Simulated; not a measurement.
A 31-atom cell of Cu vacancy + W on the Cu site in fcc Cu, charge 0, off equilibrium (a step of a relaxation). Calculation: PBE, PAW (plane waves to 420 eV). 6×6×6 shifted k-points, no spin polarisation. The relaxation began from host sites. No random moves were made, so the site's symmetry is held.

```
31
Lattice="7.260 0.000 0.000 0.000 7.260 0.000 0.000 0.000 7.260" Properties=species:S:1:pos:R:3 pbc="T T T"
W      0.000     1.786     1.786
Cu     1.819    -0.009     1.808
Cu     1.819     1.808    -0.009
Cu     0.000    -0.011     3.634
Cu     0.000     1.805     5.457
Cu     1.810    -0.002     5.454
Cu     1.819     1.813     3.640
Cu     0.000     3.634    -0.011
Cu     0.000     5.457     1.805
Cu     1.819     3.640     1.813
Cu     1.810     5.454    -0.002
Cu     0.000     3.632     3.632
Cu     0.000     5.454     5.454
Cu     1.816     3.634     5.448
Cu     1.816     5.448     3.634
Cu     3.630    -0.003    -0.003
Cu     3.630     1.814     1.814
Cu     5.441    -0.009     1.808
Cu     5.441     1.808    -0.009
Cu     3.630    -0.001     3.635
Cu     3.630     1.814     5.447
Cu     5.450    -0.002     5.454
Cu     5.441     1.813     3.640
Cu     3.630     3.635    -0.001
Cu     3.630     5.447     1.814
Cu     5.441     3.640     1.813
Cu     5.450     5.454    -0.002
Cu     3.630     3.633     3.633
Cu     3.630     5.448     5.448
Cu     5.444     3.634     5.448
Cu     5.444     5.448     3.634
```

Question: Which atoms (counted from 1) feel the largest forces, and how much energy is released by the end of this relaxation?

Answer: 
```json
[
 {"atom": "W1", "Fx": "0.00", "Fy": "-0.16", "Fz": "-0.16", "size (eV/Å)": "0.22"},
 {"atom": "Cu5", "Fx": "0.00", "Fy": "-0.11", "Fz": "0.14", "size (eV/Å)": "0.18"},
 {"atom": "Cu9", "Fx": "0.00", "Fy": "0.14", "Fz": "-0.11", "size (eV/Å)": "0.18"}
]
```
Relaxation lowers the energy by 0.028 eV.
